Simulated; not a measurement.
Band offset of AlAs/BeTe (001) on AlAs by the potential line-up, from a (001) superlattice of 6 double layers of AlAs and 6 of BeTe (both in the zinc blende type), in-plane lattice that of AlAs; at each interface one plane holds the two cations half and half, in a 2x1 pattern; the cell holds Be12Al12As12Te12. Offsets are the edge of BeTe less that of AlAs.

Levels used, each named beside its values: PBE (plane waves to 420 eV, PAW); HSE06 (plane waves to 420 eV, PAW). Geometries and values that name no level are of the first. Scalar-relativistic, without spin–orbit coupling; with elements this heavy it can move edges by tenths of an eV. Its k-point mesh 3×6×1, Fermi–Dirac width 0.01 eV. HSE06 ran on meshes of its own (5×5×4); its edges and gaps are taken over the mesh and over extra points off it, mostly where PBE has its edges.

```
quantity (eV)                                         AlAs   BeTe
---------------------------------------------------  -----  -----
valence edge over the bulk's mean potential (HSE06)  0.611  0.454
conduction edge over the same (HSE06)                2.743  3.029
```

In the superlattice the mean electrostatic potential energy in BeTe lies -0.139 eV against that in AlAs (PBE).

Work out the offsets and the type of alignment.

Valence: 0.454 − (0.611) + (-0.139) = -0.296 eV. Conduction: 3.029 − (2.743) + (-0.139) = +0.147 eV. The junction is type I (straddling).
